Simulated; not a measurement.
**Hypothetical cubic perovskite MnTlBr3, response to strain**

The reference is MnTlBr$_{3}$ in the cubic perovskite structure (space group Pm-3m, No. 221; ferromagnetic; a hypothetical phase, not in the database extracts checked).

```
MnTlBr3
1.0
    5.35154     0.00000     0.00000
    0.00000     5.35154     0.00000
    0.00000     0.00000     5.35154
Tl Mn Br
1 1 3
Cartesian
  0.00000   0.00000   0.00000
  2.67577   2.67577   2.67577
  0.00000   2.67577   2.67577
  2.67577   2.67577   0.00000
  2.67577   0.00000   2.67577
```

Cartesian axes are those of the cell as printed.

Strains are applied to the cell and any free atomic positions relax; under biaxial strain the out-of-plane vector relaxes too.

Level of theory: PBE (PAW; 420 eV plane waves; spin-orbit coupling left out).

Notes on the quantities. energy relative to the base: free energy F.

```json
[
 {"variant": "base", "energy relative to the base": "0 meV/atom", "band gap": "0.90 eV", "shortest interatomic distance": "2.676 Å", "pressure": "-0.01 GPa"},
 {"variant": "biaxial strain −0.93 %, plane normal [001], relaxed out of plane", "energy relative to the base": "+0.9 meV/atom", "band gap": "0.82 eV", "shortest interatomic distance": "2.651 Å", "pressure": "0.33 GPa"},
 {"variant": "isotropic strain −3.18 %", "energy relative to the base": "+28 meV/atom", "band gap": "0.47 eV", "shortest interatomic distance": "2.591 Å", "pressure": "3.4 GPa"},
 {"variant": "isotropic strain +4.80 %", "energy relative to the base": "+48 meV/atom", "band gap": "0.93 eV", "shortest interatomic distance": "2.804 Å", "pressure": "-2.9 GPa"},
 {"variant": "isotropic strain +5.38 %", "energy relative to the base": "+59 meV/atom", "band gap": "0.93 eV", "shortest interatomic distance": "2.820 Å", "pressure": "-3.1 GPa"},
 {"variant": "uniaxial strain ε_yy = +1.54 %", "energy relative to the base": "+1.0 meV/atom", "band gap": "0.85 eV", "shortest interatomic distance": "2.676 Å", "pressure": "-0.4 GPa"},
 {"variant": "tensor shear ε_yz = +2.85 %", "energy relative to the base": "+3.8 meV/atom", "band gap": "0.88 eV", "shortest interatomic distance": "2.676 Å", "pressure": "0.0 GPa"}
]
```

Spin-orbit coupling, missing from the scalar runs, can matter with Tl. No phonon test of stability was made. No Hubbard U is applied and the magnetic state is the run's own (MnTlBr3 ferromagnetic); other magnetic orders, which need larger cells, were not tried and can change the gap. A gap here joins edges of opposite spin (a spin-flip gap). Many cubic perovskites are stable only at high temperature; tilts and polar distortions were not tested.
